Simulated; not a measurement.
# A computed series for TiO2: pressure series

The parent structure is TiO$_{2}$ in the rutile structure (space group P4_2/mnm, No. 136; a = 4.6435 Å, c = 2.9637 Å).

Cell and atoms are relaxed at each pressure.

Computed with PBE (PAW; 420 eV plane waves; no spin-orbit coupling), earlier PAW set.

Notes on the quantities. electron mass: principal values.

```json
[
 {"variant": "base", "volume per atom": "10.65 Å³", "electron mass": "0.58, 1.2, 1.2 mₑ (at Γ)"},
 {"variant": "pressure −2 GPa", "volume per atom": "10.76 Å³", "electron mass": "0.58, 1.2, 1.2 mₑ (at Γ)"},
 {"variant": "pressure 0.3 GPa", "volume per atom": "10.64 Å³", "electron mass": "0.57, 1.2, 1.2 mₑ (at Γ)"},
 {"variant": "pressure 0.7 GPa", "volume per atom": "10.62 Å³", "electron mass": "0.57, 1.2, 1.2 mₑ (at Γ)"},
 {"variant": "pressure 1.5 GPa", "volume per atom": "10.57 Å³", "electron mass": "0.57, 1.1, 1.2 mₑ (at Γ)"},
 {"variant": "pressure 3 GPa", "volume per atom": "10.50 Å³", "electron mass": "0.57, 1.1, 1.1 mₑ (at Γ)"},
 {"variant": "pressure 5 GPa", "volume per atom": "10.41 Å³", "electron mass": "0.56, 1.1, 1.1 mₑ (at Γ)"},
 {"variant": "pressure 7.5 GPa", "volume per atom": "10.30 Å³", "electron mass": "0.56, 1.1, 1.1 mₑ (at Γ)"},
 {"variant": "pressure 10 GPa", "volume per atom": "10.19 Å³", "electron mass": "0.55, 1.1, 1.1 mₑ (at Γ)"}
]
```

The levels and masses belong to the bands next to the band gap. Load acts through the strain it causes; cell and atoms are relaxed under it. Effective masses come from finite differences of ±0.01 Å⁻¹. Whether these cells are dynamically stable was not tested. No other phases were tried under pressure. All final runs are without spin polarisation.
